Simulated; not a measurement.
Start of a relaxation of (SrZrO3)4/(LaScO3)4 cubic perovskite (001) superlattice on SrZrO3 (SrZrO3 and LaScO3 held in this type, which need not be the stable form; untilted, as the cell's symmetry holds it, where a distortion can lie lower):

```
CELL_PARAMETERS angstrom
      4.17207     0.00000     0.00000
      0.00000     4.17207     0.00000
      0.00000     0.00000    32.76427
ATOMIC_POSITIONS crystal
  Sr 0.00000 0.00000 0.00000
  O  0.50000 0.50000 0.00000
  Zr 0.50000 0.50000 0.06367
  O  0.50000 0.00000 0.06367
  O  0.00000 0.50000 0.06367
  Sr 0.00000 0.00000 0.12734
  O  0.50000 0.50000 0.12734
  Zr 0.50000 0.50000 0.19100
  O  0.50000 0.00000 0.19100
  O  0.00000 0.50000 0.19100
  Sr 0.00000 0.00000 0.25467
  O  0.50000 0.50000 0.25467
  Zr 0.50000 0.50000 0.31834
  O  0.50000 0.00000 0.31834
  O  0.00000 0.50000 0.31834
  Sr 0.00000 0.00000 0.38201
  O  0.50000 0.50000 0.38201
  Zr 0.50000 0.50000 0.44568
  O  0.50000 0.00000 0.44568
  O  0.00000 0.50000 0.44568
  La 0.00000 0.00000 0.50818
  O  0.50000 0.50000 0.50818
  Sc 0.50000 0.50000 0.56951
  O  0.50000 0.00000 0.56951
  O  0.00000 0.50000 0.56951
  La 0.00000 0.00000 0.63084
  O  0.50000 0.50000 0.63084
  Sc 0.50000 0.50000 0.69217
  O  0.50000 0.00000 0.69217
  O  0.00000 0.50000 0.69217
  La 0.00000 0.00000 0.75350
  O  0.50000 0.50000 0.75350
  Sc 0.50000 0.50000 0.81484
  O  0.50000 0.00000 0.81484
  O  0.00000 0.50000 0.81484
  La 0.00000 0.00000 0.87617
  O  0.50000 0.50000 0.87617
  Sc 0.50000 0.50000 0.93750
  O  0.50000 0.00000 0.93750
  O  0.00000 0.50000 0.93750
```

These are PBE (plane waves to 420 eV, PAW) values and carry that method's errors. Scalar-relativistic, without spin–orbit coupling. Its k-point mesh 9×9×1, Fermi–Dirac width 0.05 eV.

Held fixed: cell quantities a, b, angles; free forces relaxed under 0.02 eV/Å.

Task: What does it relax into, and how much energy is released?

Result: The energy falls by 2.667 eV, and the end has space group P4mm, which the start had and the run cannot lower.

```
CELL_PARAMETERS angstrom
      4.17207     0.00000     0.00000
      0.00000     4.17207     0.00000
      0.00000     0.00000    33.75554
ATOMIC_POSITIONS crystal
  Sr 0.00000 0.00000 0.01405
  O  0.50000 0.50000 0.00349
  Zr 0.50000 0.50000 0.06807
  O  0.50000 0.00000 0.06353
  O  0.00000 0.50000 0.06353
  Sr 0.00000 0.00000 0.13679
  O  0.50000 0.50000 0.12833
  Zr 0.50000 0.50000 0.19303
  O  0.50000 0.00000 0.18788
  O  0.00000 0.50000 0.18788
  Sr 0.00000 0.00000 0.26132
  O  0.50000 0.50000 0.25310
  Zr 0.50000 0.50000 0.31781
  O  0.50000 0.00000 0.31262
  O  0.00000 0.50000 0.31262
  Sr 0.00000 0.00000 0.38615
  O  0.50000 0.50000 0.37786
  Zr 0.50000 0.50000 0.44275
  O  0.50000 0.00000 0.43769
  O  0.00000 0.50000 0.43769
  La 0.00000 0.00000 0.51674
  O  0.50000 0.50000 0.50227
  Sc 0.50000 0.50000 0.56821
  O  0.50000 0.00000 0.55771
  O  0.00000 0.50000 0.55771
  La 0.00000 0.00000 0.64339
  O  0.50000 0.50000 0.62694
  Sc 0.50000 0.50000 0.69350
  O  0.50000 0.00000 0.68372
  O  0.00000 0.50000 0.68372
  La 0.00000 0.00000 0.76885
  O  0.50000 0.50000 0.75231
  Sc 0.50000 0.50000 0.81893
  O  0.50000 0.00000 0.80916
  O  0.00000 0.50000 0.80916
  La 0.00000 0.00000 0.89415
  O  0.50000 0.50000 0.87772
  Sc 0.50000 0.50000 0.94428
  O  0.50000 0.00000 0.93442
  O  0.00000 0.50000 0.93442
```
